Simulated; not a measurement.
```
CELL_PARAMETERS angstrom
      3.27949     0.00000     0.00000
      0.00000     5.29381     0.00000
      0.00000     0.00000    24.85308
ATOMIC_POSITIONS crystal
  Zn 0.00000 0.99244 0.00304
  O  0.00000 0.37176 0.00706
  Zn 0.50000 0.49568 0.04419
  O  0.50000 0.87348 0.04198
  Zn 0.50000 0.99414 0.11829
  O  0.50000 0.37290 0.12001
  Zn 0.00000 0.49459 0.15781
  O  0.00000 0.87346 0.15662
  Zn 0.00000 0.99435 0.23283
  O  0.00000 0.37325 0.23388
  Zn 0.50000 0.49435 0.27194
  O  0.50000 0.87325 0.27088
  Zn 0.50000 0.99459 0.34696
  O  0.50000 0.37346 0.34814
  Zn 0.00000 0.49414 0.38648
  O  0.00000 0.87290 0.38476
  Zn 0.00000 0.99568 0.46057
  O  0.00000 0.37348 0.46279
  Zn 0.50000 0.49244 0.50172
  O  0.50000 0.87176 0.49771
  Cd 0.50000 0.98435 0.58246
  O  0.50000 0.40821 0.57904
  Cd 0.00000 0.48087 0.63681
  O  0.00000 0.90792 0.63899
  Cd 0.00000 0.98151 0.72471
  O  0.00000 0.40908 0.72284
  Cd 0.50000 0.48151 0.78005
  O  0.50000 0.90908 0.78193
  Cd 0.50000 0.98087 0.86795
  O  0.50000 0.40792 0.86578
  Cd 0.00000 0.48435 0.92230
  O  0.00000 0.90821 0.92573
```

These are PBE (plane waves to 420 eV, PAW) values and carry that method's errors. Scalar-relativistic, without spin–orbit coupling; PBE gaps are too small against experiment. Its k-point mesh 9×6×2, Fermi–Dirac width 0.01 eV.

**Question.** This cell holds two materials in layers. Name them, and give its gap.

**Answer.** A (10-10) superlattice of 5 layers of ZnO and 3 of CdO (both in the wurtzite type), in-plane lattice that of ZnO; the cell holds Zn10O16Cd6 (CdO held in this type, which need not be the stable form).
| Property | Result |
|---|---|
| strain of bulk CdO held on this lattice, in plane and along the normal | -10.64 and -8.67 %, then +11.86 % |
| PBE gap of the superlattice over the mesh and listed points off it | 0.15 eV |
